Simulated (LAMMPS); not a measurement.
Mo at 3620 K and zero pressure, started from the melt, with several potentials, in cells of 1024 atoms (MEAM) or 250 atoms (SNAP).

Models:
- MEAM MoCoNiVFeAlCr_2nn.meam: classical MD, pair style meam, file MoCoNiVFeAlCr_2nn.meam (LAMMPS); Wang, J., Kwon, H., Kim, H.S. et al. A neural network model for high entropy alloy design. npj Comput Mater 9, 60 (2023).
- MEAM library.meam-Mo: classical MD, pair style meam, file library.meam (library.meam-Mo) (LAMMPS); Baskes, Phys Rev B, 46, 2727-2742 (1992)
- SNAP Mo_Chen_PRM2017.snap: MD with a machine-learned potential, pair style snap, file Mo_Chen_PRM2017.snap (LAMMPS)
- SNAP Mo_Zuo_JPCA2020.quadratic.snap: MD with a machine-learned potential, pair style snap, file Mo_Zuo_JPCA2020.quadratic.snap (LAMMPS); Y. Zuo, C. Chen, X, Li, Z. Deng, Y. Chen, J. Behler, G. Csányi, A. V. Shapeev, A. P. Thompson, M. A. Wood, S. P. Ong, "Performance and Cost Assessment of Machine Learning Interatomic Potentials" J. Phys. Chem. A 124, 4, 731-745 (2020)
- SNAP Mo_Zuo_JPCA2020.snap: MD with a machine-learned potential, pair style snap, file Mo_Zuo_JPCA2020.snap (LAMMPS); Y. Zuo, C. Chen, X, Li, Z. Deng, Y. Chen, J. Behler, G. Csányi, A. V. Shapeev, A. P. Thompson, M. A. Wood, S. P. Ong, "Performance and Cost Assessment of Machine Learning Interatomic Potentials" J. Phys. Chem. A 124, 4, 731-745 (2020)

| potential | state | volume | first peak of g(r) | coordination number | self-diffusion coefficient of Mo (not corrected for cell size) | mean frequency of the velocity spectrum | rough cost (ms per atom and simulated ps) |
|---|---|---|---|---|---|---|---|
| MEAM MoCoNiVFeAlCr_2nn.meam | liquid | 17.925 ± 0.002 Å³/atom | 2.73 Å, height 2.5 | 12.6 (counted to 3.78 Å) | (4.6 ± 0.1) × 10^-5 cm²/s | 5.5 THz | 10 to 30 |
| MEAM library.meam-Mo | liquid | 20.356 ± 0.007 Å³/atom | 2.59 Å, height 2.3 | 7.08 (counted to 3.30 Å) | (5.6 ± 0.1) × 10^-5 cm²/s | 5.3 THz | 1 to 3 |
| SNAP Mo_Chen_PRM2017.snap | liquid | 18.90 ± 0.02 Å³/atom | 2.64 Å, height 2.0 | 13.2 (counted to 3.98 Å) | (1.14 ± 0.07) × 10^-4 cm²/s | 3.8 THz | 30 to 100 |
| SNAP Mo_Zuo_JPCA2020.quadratic.snap | slow or partial motion within 18 ps, no clear phase | 25.75 ± 0.03 Å³/atom | 2.53 Å, height 2.7 | 4.17 (counted to 3.26 Å) | - | 6.7 THz | 100 to 300 |
| SNAP Mo_Zuo_JPCA2020.snap | liquid | 17.65 ± 0.02 Å³/atom | 2.71 Å, height 2.3 | 13.4 (counted to 3.90 Å) | (7.3 ± 0.4) × 10^-5 cm²/s | 4.2 THz | 30 to 100 |

Costs are rough: whole-run CPU time with set-up and analysis, from shared machines, in bands a factor of about three wide.

Caution (rows MEAM MoCoNiVFeAlCr_2nn.meam; MEAM library.meam-Mo; SNAP Mo_Chen_PRM2017.snap; SNAP Mo_Zuo_JPCA2020.snap): a run this short can hold a crystal over, or a liquid under, the potential's own melting point, which these runs don't give.

Caution: the potential MEAM library.meam-Mo is a first-neighbour MEAM set with a 4 Å cutoff, used here without a parameter file and away from the static properties it was fitted to.

Caution (row SNAP Mo_Zuo_JPCA2020.quadratic.snap): enthalpy drifts during the constant-pressure average: a transition or slow ageing; fluctuation values are void. The open, mostly four-coordinated network is an artefact of this potential, not a state of real molybdenum: its mean potential energy at 3620 K (-11.10 eV/atom) lies even below that of the potential's own bcc crystal at 0 K (-10.85 eV/atom).

States go by the mean squared displacement: a species diffuses where it passes 1.5 Å², still rises and gives D over 1e-6 cm²/s; a crystal has left its structure where atoms lie 0.35 Å off their sites on average or a cubic box changes its shape by 3 %, or the axial ratios of another lie 8 % off the starting cell's, which the potential's own relaxation can also do.

Errors of D are the spread over four groups of atoms in one short run; a floor of about 5 %, a picked value, is safer.

The ± values are statistical; the model's systematic error is not in them.
